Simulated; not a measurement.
Terminations of the (111)A surface of zinc-blende InAs (In plane on top), measured from the surface '2x2 with 3 H on 4 top atoms'. Atoms come from or go to: Al: fcc Al, As: rhombohedral As, Br: ½ Br2(g), H: ½ H2(g), I: ½ I2(g), In: tetragonal indium, Mg: hcp Mg, N: ½ N2(g). ΔE is the energy of forming the row's surface from that one (negative: more stable at these reservoirs); the vacuum level's shift is aligned on the shared bottom. No zero-point or thermal terms. These are constructed structures in small cells; real faces may alloy, dewet or reconstruct in larger ones, and not all known structures of the face are among them. Slabs of about 15 Å with all that they carry, Fermi-Dirac smearing of 0.025 eV. Bottom of the slabs: H caps. Relaxed from the named starts with such symmetry as they have, on meshes of like density; energies extrapolated to zero smearing; no spin-orbit coupling, no U. Spin-polarised runs, if any, are marked in brackets, and their order is one that fits the cell; the others ran without spin. Where a second, spin-polarised start was run, the lower counts. A dash marks a value that is undefined for that row (no clear gap, or no work function of a gapped slab) or was not read reliably on its mesh.

Method: PBE (plane waves to 420 eV, PAW).

| surface | atoms added per 1x1 | ΔE per 1x1 (eV) | slab gap (eV) | shift of the vacuum level (eV) | work function (eV) |
|---|---|---|---|---|---|
| 2x2 In vacancy | -0.75 H, -0.25 In | ? | ? | -0.93 | – |
| 2x2 In adatom started at T1, which slid to the H3 hollow (bonded to 3 In there) | -0.75 H, +0.25 In | 0.11 | – | -1.20 | 3.99 |
| Br on every top atom [spin start, no net moment] | +1 Br, -0.75 H | -1.39 | – | 1.60 | 6.95 |
| H on every top atom [spin start, no net moment] | +0.25 H | ? | – | 0.59 | 6.01 |
| As trimer, 2x2 | +0.75 As, -0.75 H | -0.18 | – | 0.06 | – |
| 2x2 Mg adatom at T4 [spin, 0.8 μB a cell] | -0.75 H, +0.25 Mg | 0.23 | – | -1.28 | 3.74 |
| 2x2 with 3 NH2 on 4 top atoms (like top atoms buckled by 0.4 Å) | +0.75 H, +0.75 N | -0.59 | 0.22 | -0.27 | – |
| 2x2 Al adatom at H3 | +0.25 Al, -0.75 H | 0.29 | – | -1.15 | 4.11 |
| 2x2 with 1 H on 4 top atoms | -0.5 H | 0.18 | – | -0.80 | 4.02 |
| In trimer, 2x2 (2 In–In bonds formed; like top atoms buckled by 1.1 Å) | -0.75 H, +0.75 In | 0.32 | 0.31 | -1.14 | – |
| 2x2 Mg adatom at H3 [spin, 0.6 μB a cell] | -0.75 H, +0.25 Mg | 0.23 | – | -1.38 | 3.73 |
| I on every top atom [spin start, no net moment] | -0.75 H, +1 I | -1.11 | – | 0.67 | 5.96 |

Q: Some entries are withheld; supply them.

A: 
- 2x2 In vacancy, ΔE per 1x1 (eV): -0.02
- 2x2 In vacancy, slab gap (eV): 0.25
- H on every top atom [spin start, no net moment], ΔE per 1x1 (eV): 0.20
